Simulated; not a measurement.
Si2Mo, liquid, 48 atoms, at several temperatures near zero pressure, 6.8 to 8.3 ps sampled at each; residual pressures blur the volumes. Computed with PBE (plane waves, PAW). Each row is a separate MD run. k-points: one point, (1/4, 1/4, 1/4); no spin polarisation or spin-orbit coupling. On one frame of each DFT run, denser k-meshes moved the pressure by -0.05 to 0.07 GPa and the forces by up to 0.08 eV/Å rms. Nuclei are classical. The liquid may be slightly supercooled at 2243 K; the two hotter runs lie above the melting point of MoSi2. Block errors of the runs reach ±19 K and ±0.34 GPa; they miss slow fluctuations and the cell's size. Runs that failed, or whose walks weren't shown free of jumps between electronic states, aren't listed. In preparation the cell's shape was held. The atoms began on random sites, so units and networks may differ from a laboratory melt's. Diffusion coefficients are uncertain by up to 18 % (spread between four groups of atoms) and carry no finite-size correction.

```tsv
1000/T (1/K)	T (K)	P (GPa)	V (Å³/atom)	first peak of g(Si-Si) (Å)	its height	D(Si) (10⁻⁵ cm²/s)
0.446	2243	0.24	16.81	2.54	1.7	7.1
0.402	2488	-0.31	17.36	2.48	1.7	?
0.350	2860	1.86	17.09	2.51	1.7	15
```

### Question
Fit ln D linearly in (1000/T) on the other rows and predict the withheld entries (an interpolation); show the fit.

### Answer

- D(Si) (10⁻⁵ cm²/s): the line through the two other rows gives ln D = 5.435 − 7.79 × (1000/T), so 10 at (1000/T) = 0.402. The run gave 9.7, 0.30 below the line (4 % of the span of this column). The slope gives an activation energy of about 0.67 eV.
